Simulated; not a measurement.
# A computed series for SnSe2: response to strain

Take SnSe₂ in the CdI2 type structure (space group P-3m1, No. 164; a = 3.7936 Å, c = 5.7438 Å; layered, stacked along the Cartesian z axis) as the base. Axes: x lies along a and z along c of the hexagonal cell.

Each strain is applied along x with all other cell strains held at zero, and any free atomic positions relax.

Method: PBEsol-D3(BJ), no spin-orbit coupling.

Notes on the quantities. energy relative to the base: free energy F; pressure: mean of the normal stresses, compression positive.

| change | energy relative to the base | pressure | volume per atom |
|---|---|---|---|
| base | 0 meV/atom | 0.0 GPa | 23.86 Å³ |
| uniaxial strain ε_xx = −3.00 % | +8.1 meV/atom | 1.9 GPa | 23.15 Å³ |
| uniaxial strain ε_xx = −2.50 % | +5.5 meV/atom | 1.6 GPa | 23.27 Å³ |
| uniaxial strain ε_xx = −1.50 % | (withheld) | (withheld) | 23.50 Å³ |
| uniaxial strain ε_xx = −1.00 % | +0.9 meV/atom | 0.6 GPa | 23.62 Å³ |
| uniaxial strain ε_xx = −0.50 % | +0.2 meV/atom | 0.3 GPa | 23.74 Å³ |
| uniaxial strain ε_xx = +0.50 % | +0.2 meV/atom | -0.3 GPa | 23.98 Å³ |
| uniaxial strain ε_xx = +1.00 % | +0.8 meV/atom | -0.6 GPa | 24.10 Å³ |
| uniaxial strain ε_xx = +1.50 % | +1.8 meV/atom | -0.9 GPa | 24.22 Å³ |
| uniaxial strain ε_xx = +3.00 % | +6.9 meV/atom | -1.6 GPa | 24.58 Å³ |

### Question
What belongs in the blanks?

### Answer

- uniaxial strain ε_xx = −1.50 %, energy relative to the base: +1.9 meV/atom
- uniaxial strain ε_xx = −1.50 %, pressure: 0.9 GPa

The base cell was relaxed at this level, which makes c clearly shorter than measured, so the layers sit too close together. At this level the base has a gap of only 0.02 eV, far below the measured one, and the cells strained by ±3 % have none (k-mesh 10×10×6). Stability against distortions was not tested. The final runs are not spin-polarised.
